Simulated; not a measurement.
# Response to strain in ScAl3

The reference is ScAl₃ in the Cu3Au type structure (space group Pm-3m, No. 221; a = 4.107 Å; relaxed with 0.1 eV smearing). Axes: x, y, z lie along the cube axes.

Strains are applied to the cell and any free atomic positions relax; under biaxial strain the out-of-plane vector relaxes too.

Computed with Kohn–Sham DFT with the PBE functional, run with PAW and 420 eV plane waves, no spin-orbit coupling.

Notes on the quantities. energy relative to the base: free energy F.

| biaxial strain, plane normal [001], relaxed out of plane (%) | energy relative to the base (meV/atom) |
|---|---|
| -3 | 21.4 |
| -2.4 | 13.5 |
| -1.8 | ? |
| -1.2 | 3.3 |
| -0.6 | 0.8 |
| 0 | 0.0 |

Problem. Fit ΔE = Aε² + Bε³ (ε in %) to the rows shown and predict the withheld row.

Solution. Least squares on the printed values gives A = 2.22 and B = -0.053 meV/atom (largest residual 0.0 meV/atom); this predicts 7.5 meV/atom, and the run gives 7.4 meV/atom, in agreement.

Whether these cells are dynamically stable was not tested. The final runs are not spin-polarised.
